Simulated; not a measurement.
A periodic model of amorphous Al5Cr5Ta5Ti5Zr5N25:

```
CELL_PARAMETERS angstrom
      8.09516     0.00000     0.00000
      0.00000     8.09516     0.00000
      0.00000     0.00000     8.09516
ATOMIC_POSITIONS crystal
  Al 0.29205 0.92497 0.14367
  Al 0.98505 0.73690 0.46689
  Al 0.82412 0.11261 0.63532
  Al 0.94689 0.80053 0.13224
  Al 0.44963 0.50996 0.70348
  Cr 0.73373 0.77344 0.71686
  Cr 0.09117 0.36927 0.97525
  Cr 0.04697 0.33939 0.26253
  Cr 0.86850 0.17062 0.01099
  Cr 0.03625 0.71027 0.79511
  Ta 0.37402 0.29486 0.11582
  Ta 0.42120 0.85223 0.68044
  Ta 0.70196 0.20117 0.24845
  Ta 0.65225 0.55394 0.10423
  Ta 0.61802 0.86572 0.35651
  Ti 0.44614 0.22380 0.47477
  Ti 0.61536 0.87276 0.99171
  Ti 0.78911 0.44571 0.83637
  Ti 0.30969 0.62781 0.97690
  Ti 0.49819 0.17601 0.80138
  Zr 0.13891 0.03422 0.84201
  Zr 0.10113 0.41260 0.63786
  Zr 0.32406 0.59775 0.36412
  Zr 0.12126 0.06808 0.43816
  Zr 0.73706 0.48309 0.46697
  N  0.97133 0.91577 0.62987
  N  0.13094 0.15546 0.10065
  N  0.22974 0.31729 0.41980
  N  0.89768 0.59093 0.64078
  N  0.54497 0.64708 0.86434
  N  0.78334 0.97959 0.14759
  N  0.40411 0.97306 0.91759
  N  0.13698 0.80919 0.99424
  N  0.61190 0.34456 0.65786
  N  0.61365 0.28922 0.00323
  N  0.87379 0.39727 0.09297
  N  0.62575 0.99413 0.61719
  N  0.31370 0.37741 0.85732
  N  0.30075 0.08113 0.63381
  N  0.20709 0.48906 0.15185
  N  0.82765 0.70179 0.93658
  N  0.53174 0.41055 0.29545
  N  0.56024 0.68140 0.53883
  N  0.46314 0.74517 0.17475
  N  0.24634 0.65183 0.64856
  N  0.44941 0.07596 0.26361
  N  0.95340 0.24393 0.79586
  N  0.89001 0.24144 0.44007
  N  0.81006 0.68912 0.29888
  N  0.13307 0.83447 0.31404
```

All values below come from PBE, scalar-relativistic without spin-orbit coupling (plane waves to 420 eV, PAW). Neutral PBE cell, which sets pressure and energy at the relaxed geometry: sampling: a 2×2×2 Γ-centred mesh; Fermi-Dirac width 0.1 eV; no spin polarisation, though the count of electrons is odd and Cr may carry moments.

A CHGNet melt-quench gave the starting glass, which DFT then relaxed. N atoms were pushed apart under 1.9 Å during the dynamics, to hinder bonds among them. The hot cell started wider than the set density and was brought back towards it in steps. It is the lowest in DFT energy of 2 quenches. It is a model cell: composition and starting density were chosen by hand, and all elements were melted together. No dispersion term was used. Its density started from a set value of 7.33 and ended at 7.34 g/cm³. The simulated quench (nominally 250 K/ps over its main leg) is rapid and tends to freeze in more defects than a deposited or slowly cooled glass has. A cell of this size samples the disorder only roughly. The volume was free in the relaxation, at fixed shape.

Question: Give the pressure and the spacing of the highest filled and lowest empty levels.

Answer: 
| Item | Result |
|---|---|
| Pressure on a 2×2×2 Γ-centred mesh | 0.07 GPa |
| Largest single components of force and of stress on that mesh (the relaxation ran on one k-point at (1/4, 1/4, 1/4)) | 0.32 eV/Å and 4.1 GPa |
| Gap on a 2×2×2 Γ-centred mesh (PBE) | none: a partly filled band crosses the Fermi level, so this unpolarised cell is a metal |

Bonds are counted up to Al-Al 2.66 Å, Al-Cr 2.86 Å, Al-Ta 2.89 Å, Al-Ti 2.89 Å, Al-Zr 3.04 Å, Al-N 2.30 Å, Cr-Cr 3.06 Å, Cr-Ta 3.09 Å, Cr-Ti 3.09 Å, Cr-Zr 3.23 Å, Cr-N 2.52 Å, Ta-Ta 3.12 Å, Ta-Ti 3.12 Å, Ta-Zr 3.27 Å, Ta-N 2.65 Å, Ti-Ti 3.12 Å, Ti-Zr 3.27 Å, Ti-N 2.54 Å, Zr-Zr 3.41 Å, Zr-N 2.71 Å, N-N 1.70 Å. Two cations that share two anions don't count as bonded, nor two that share one unless they lie closer than Al-Al 2.59 Å, Al-Cr 2.78 Å, Al-Ta 2.81 Å, Al-Ti 2.81 Å, Al-Zr 2.95 Å, Cr-Cr 2.97 Å, Cr-Ta 3.01 Å, Cr-Ti 3.01 Å, Cr-Zr 3.15 Å, Ta-Ta 3.04 Å, Ta-Ti 3.04 Å, Ta-Zr 3.18 Å, Ti-Ti 3.04 Å, Ti-Zr 3.18 Å, Zr-Zr 3.32 Å.
